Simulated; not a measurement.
How the band gap of AlAs (model structure, started from the BeO type, P4₂/mnm, No. 136, 8 atoms in the cell) moves with the method

No measured value is used here.

| level (code) | value (eV) | cell (Å³/atom) |
|---|---|---|
| LDA | 1.31 (indirect) | 23.38 |
| PBEsol | 1.31 (indirect) | 23.96 |
| PBEsol+SOC | ? | 23.96 |
| HSE06 | 2.07 (indirect) | 23.96 |

**Question.** What belongs in the gaps?

**Answer.** 
- PBEsol+SOC, value (eV): 1.24 (indirect)

Computed values are for a static lattice. Levels without +SOC have no spin–orbit coupling; where heavier elements are present it shifts gaps, mostly down, and can invert bands.  Values are at the level's own relaxed cell; PBEsol+SOC at the PBEsol cell; HSE06 at the PBEsol cell. Cutoffs and k meshes differ between the levels. The program's density-functional and Hartree–Fock values are scalar-relativistic unless marked +SOC, with PAW data made under PBE.

A model structure was made by putting elements into a prototype or built by hand; it is no filed structure, need not be a known phase, and can be a saddle point held by its symmetry.
